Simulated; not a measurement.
# Cubic perovskite CsCaF3, bulk modulus

Reference value: 50.9 GPa (measured, room temperature, not corrected to a static lattice; as tabulated in Vaitheeswaran et al. (2016), arXiv:1609.00541).

```tsv
level (code)	value (GPa)	cell (Å³/atom)
LDA	___	17.12
PBEsol	53.2	18.15
PBEsol+SOC	53.2	18.15
r²SCAN	54.9	18.43
r²SCAN+SOC	54.9	18.43
B3LYP (VWN-RPA form)	48.8	19.20
HSE06	___	18.79
```

Q: What belongs in the gaps?

A: 
- LDA, value (GPa): 64.6
- HSE06, value (GPa): 50.1

Differences against the reference: LDA +27 %, PBEsol +4.5 %, PBEsol+SOC +4.5 %, r²SCAN +7.9 %, r²SCAN+SOC +7.9 %, B3LYP (VWN-RPA form) -4.1 %, HSE06 -1.6 %.

The reference is not for a static lattice or low temperature, so close values are not ranked against it. Off by more than 20 % (a bound picked here): LDA (+27 %).

The reference has no zero-point or thermal correction, while the calculations are for a static lattice, so the differences are not the levels' errors alone. A static lattice is as a rule stiffer than a warm one, by over a tenth in soft solids.  LDA, PBEsol, PBEsol+SOC, r²SCAN, r²SCAN+SOC, B3LYP (VWN-RPA form), HSE06: the relaxation could not lower the start's symmetry, so the cell can be a saddle point above a distorted one. Each level is taken at its own relaxed cell. Cutoffs and k meshes differ between the levels. The program's density-functional and Hartree–Fock values are scalar-relativistic unless marked +SOC, with PAW data made under PBE.

Differences are worked out from the printed values.
